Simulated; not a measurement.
Consider a (111) superlattice of 4 double layers of MgS and 5 of ZnSe (both in the zinc blende type), in-plane lattice that of MgS; the cell holds Mg4S4Zn5Se5 (MgS held in this type, which need not be the stable form). Offsets are the edge of ZnSe less that of MgS.

Values marked by level come from PBE (plane waves to 420 eV, PAW); r2SCAN (plane waves to 500 eV, PAW); HSE06 (plane waves to 420 eV, PAW); HSE06 with spin-orbit coupling (plane waves to 420 eV, PAW). Geometries and values that name no level are of the first. Values not marked SOC have no spin–orbit coupling; PBE gaps are too small against experiment. Its k-point mesh 9×9×1, Fermi–Dirac width 0.01 eV. HSE06 ran on meshes of its own (6×6×1, 6×6×2); its edges and gaps are taken over the mesh and over extra points off it, mostly where PBE has its edges.

### Question
Predict its period, gap and band alignment.

### Answer
The period comes out as 29.80 Å and the in-plane lattice vector comes out as 4.029 Å. The strain of bulk ZnSe held on this lattice, in plane and along the normal comes out as -0.61 %, then +0.38 %, the PBE gap of the superlattice over the mesh and listed points off it is 1.39 eV and the HSE06 gap of the superlattice over the mesh and listed points off it comes out as 2.46 eV. The r2SCAN gap of the superlattice over the mesh and listed points off it is 1.93 eV, the HSE06+SOC gap of the superlattice over the mesh and listed points off it is 2.31 eV and the valence offset, ZnSe less MgS (PBE) comes out as +1.36 eV. The valence offset, ZnSe less MgS (HSE06 edges on the PBE line-up) comes out as +1.45 eV.
